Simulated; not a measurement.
Starting geometry of a relaxation of a model of amorphous silicon carbide (Si$_{24}$C$_{40}$), as a machine-learned potential (CHGNet) and a short ab initio anneal left it, thermal displacements included (the thermostat lags, so the frame can be far hotter than the set 300 K). It is a model cell: composition and starting density were chosen by hand, and all elements were melted together.

```
C5Si3
1.0
    8.60856     0.00000     0.00000
    0.00000     8.60856     0.00000
    0.00000     0.00000     8.60856
Si C
24 40
Direct
  0.72128   0.50491   0.39084
  0.42631   0.21494   0.97844
  0.55329   0.40059   0.11774
  0.31261   0.17635   0.45457
  0.77241   0.99255   0.31900
  0.41434   0.74513   0.00828
  0.40655   0.72748   0.55654
  0.20178   0.85260   0.32240
  0.18935   0.48964   0.18787
  0.57365   0.25246   0.41922
  0.22654   0.82587   0.71037
  0.60827   0.59371   0.67516
  0.07545   0.61363   0.88924
  0.95536   0.69564   0.58785
  0.09263   0.10862   0.16416
  0.66169   0.91497   0.92275
  0.65080   0.09584   0.66960
  0.17436   0.39369   0.66600
  0.77315   0.64276   0.94735
  0.91018   0.94522   0.86499
  0.30320   0.07383   0.77232
  0.02552   0.05250   0.55256
  0.85329   0.31308   0.69480
  0.45975   0.00843   0.21086
  0.74133   0.67227   0.52168
  0.90630   0.66607   0.17684
  0.79647   0.32664   0.48476
  0.08504   0.29736   0.96756
  0.58866   0.69488   0.87826
  0.20196   0.16266   0.95746
  0.18708   0.17875   0.61437
  0.89072   0.26128   0.36413
  0.56428   0.26486   0.79127
  0.03445   0.31851   0.12083
  0.63313   0.11676   0.25511
  0.49521   0.04050   0.55576
  0.11282   0.52253   0.50859
  0.45751   0.76214   0.21301
  0.30059   0.52500   0.89081
  0.71817   0.34885   0.87119
  0.27030   0.05916   0.29399
  0.47193   0.00524   0.98608
  0.93502   0.37160   0.24377
  0.36661   0.52398   0.35486
  0.10234   0.85546   0.52210
  0.75032   0.77621   0.14127
  0.35801   0.46526   0.75001
  0.06699   0.67338   0.09840
  0.34702   0.69556   0.32251
  0.01088   0.95448   0.06604
  0.87537   0.53362   0.25494
  0.92481   0.74203   0.80297
  0.50262   0.90622   0.48578
  0.22552   0.43361   0.40383
  0.50964   0.39862   0.69457
  0.02929   0.40299   0.82147
  0.51478   0.43993   0.30774
  0.35579   0.53434   0.04550
  0.09154   0.83598   0.13469
  0.74198   0.43302   0.99286
  0.86524   0.09932   0.70574
  0.65623   0.80288   0.41159
  0.93489   0.10073   0.36537
  0.62721   0.78624   0.23816
```

Level of theory: PBE, scalar-relativistic without spin-orbit coupling (plane waves to 420 eV, PAW). Sampling: one k-point at (1/4, 1/4, 1/4); Fermi-Dirac width 0.05 eV; no spin polarisation. The cell is held.

Cut-offs for bonds: Si-Si 2.66 Å, Si-C 2.24 Å, C-C 1.76 Å.

### Question
What does the relaxation do?

### Answer
The energy falls by 179 meV/atom in 23 steps, and the largest force component goes from 5.09 to 0.023 eV/Å. The run converged. Stress components of up to 11.6 GPa stay. Mean coordination at one set of cut-offs (metal atoms count anions alone where O, N, F or Cl are present): Si 4.25 to 4.46, C 3.50 to 3.62. A later run seeded with moments lost them.

### Question
How do the atoms move (Å, apart from the cell's own change and a common shift)?

### Answer

| atom | dx | dy | dz |
|---|---|---|---|
| Si21 | -0.60 | -0.22 | 0.27 |
| C36 | 0.21 | 0.43 | -0.40 |
| C53 | 0.54 | 0.14 | 0.20 |
| Si10 | 0.36 | -0.15 | -0.31 |
| Si16 | -0.34 | 0.11 | -0.33 |
| Si5 | 0.24 | -0.13 | -0.36 |
| C62 | 0.31 | 0.24 | 0.12 |
| Si7 | 0.11 | 0.39 | 0.00 |
| C35 | 0.12 | -0.05 | -0.36 |
| C42 | -0.33 | -0.14 | -0.11 |
| C60 | -0.32 | 0.12 | -0.09 |
| C49 | 0.23 | 0.13 | 0.18 |
| C64 | 0.18 | -0.13 | 0.21 |
| Si3 | -0.23 | 0.15 | -0.12 |
| C46 | 0.25 | -0.12 | 0.12 |
| Si11 | -0.17 | -0.23 | -0.06 |
| C38 | 0.25 | 0.13 | 0.09 |
| Si12 | -0.22 | 0.16 | 0.03 |
| C54 | 0.09 | 0.22 | 0.14 |
| C29 | -0.12 | 0.22 | -0.10 |
| C63 | 0.21 | 0.09 | -0.11 |
| C40 | -0.17 | 0.08 | -0.17 |
| C47 | -0.18 | -0.15 | 0.09 |
| C30 | 0.01 | 0.25 | 0.01 |
| C45 | -0.23 | -0.08 | 0.00 |
| Si18 | -0.13 | -0.20 | -0.02 |
| C55 | -0.14 | 0.09 | 0.17 |
| Si15 | 0.21 | 0.09 | 0.05 |
| C50 | 0.22 | -0.06 | -0.06 |
| C34 | 0.18 | 0.05 | 0.10 |
| Si24 | 0.06 | -0.05 | -0.19 |
| C48 | -0.06 | -0.16 | 0.09 |
| C52 | -0.05 | -0.17 | 0.05 |
| Si17 | -0.08 | -0.15 | 0.08 |
| C51 | -0.10 | -0.15 | 0.03 |
| Si14 | 0.00 | -0.16 | -0.07 |
| C59 | 0.11 | -0.13 | -0.03 |
| C31 | -0.02 | -0.15 | 0.06 |
| C26 | -0.01 | -0.15 | 0.07 |
| Si2 | -0.05 | -0.06 | -0.14 |
| Si19 | -0.12 | 0.10 | 0.05 |
| Si23 | 0.01 | -0.07 | 0.14 |
| C41 | 0.11 | -0.09 | -0.01 |
| C44 | 0.08 | 0.09 | 0.07 |
| C56 | -0.08 | -0.10 | 0.05 |
| Si1 | -0.05 | 0.05 | 0.12 |
| C39 | -0.12 | -0.06 | 0.01 |
| Si20 | -0.07 | -0.07 | 0.09 |
| Si13 | 0.01 | -0.13 | -0.02 |
| Si22 | -0.12 | -0.04 | -0.03 |
| C57 | 0.04 | 0.02 | 0.12 |
| Si8 | -0.06 | -0.04 | 0.10 |
| C37 | -0.06 | -0.07 | 0.08 |
| C61 | 0.01 | -0.12 | 0.00 |
| C33 | -0.07 | 0.08 | 0.03 |
| C32 | 0.09 | 0.06 | -0.01 |
| C25 | -0.01 | 0.08 | 0.05 |
| C28 | -0.03 | 0.07 | -0.05 |
| Si4 | 0.06 | 0.01 | 0.06 |
| Si9 | 0.05 | 0.05 | -0.04 |
| C58 | 0.00 | 0.06 | -0.03 |
| Si6 | 0.04 | 0.02 | 0.05 |
| C27 | -0.04 | -0.01 | 0.04 |
| C43 | -0.01 | -0.01 | -0.01 |
